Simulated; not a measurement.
The structure below was relaxed with PBE, no SOC.

```xyz
8
Lattice="3.6372 0.0000 0.0000 0.0000 3.6372 0.0000 0.0000 0.0000 13.7776" Properties=species:S:1:pos:R:3 pbc="T T T"
Se     1.8186     0.0000     9.8186
Se     0.0000     1.8186     3.9590
Se     1.8186     0.0000     1.0037
Se     0.0000     1.8186    12.7739
Pb     1.8186     0.0000     5.4432
Os     0.0000     1.8186     1.5137
Os     1.8186     0.0000    12.2640
Pb     0.0000     1.8186     8.3344
```

### Question
Find the space group and the Wyckoff positions.

### Answer
Space group P4/nmm, origin choice 1 (No. 129); a = b = 3.637 Å, c = 13.778 Å, α = β = γ = 90.00°

```tsv
atom	site	symmetry	x	y	z
Se	2c	4mm	0.0000	0.5000	0.2874
Se	2c	4mm	0.5000	0.0000	0.0729
Pb	2c	4mm	0.5000	0.0000	0.3951
Os	2c	4mm	0.0000	0.5000	0.1099
```

### Question
Describe the coordination.

### Answer
The crystal has 8 atoms in its conventional cell. Lattice parameters: a = b = 3.6372 Å, c = 13.7776 Å, α = β = γ = 90.00°. Se1 is coordinated by 1 Os at 2.445 Å and 4 Pb at 2.969 Å. Se2 sees 5 Os at 2.517–2.622 Å. Pb is surrounded by 4 Se at 2.969 Å. Os is surrounded by 6 Se at 2.445–2.622 Å. (Neighbours: up to the widest gap in distance over summed covalent radii, below 1.35, at either atom; cation-cation and far metal-metal contacts left out.)

These are small ordered cells, not random alloys; other orderings at the same x differ. Whether these cells are dynamically stable was not tested. All final runs are without spin polarisation. The cell was made from PbSe by this change: x(Os) = 0.5, 8 atoms, P4/nmm. OsPbSe2 has a high density of states at the Fermi level and may be magnetic at this level. Under x(Os) = 0.5, 8 atoms, P4/nmm the cell changed shape so far that it is another structure.
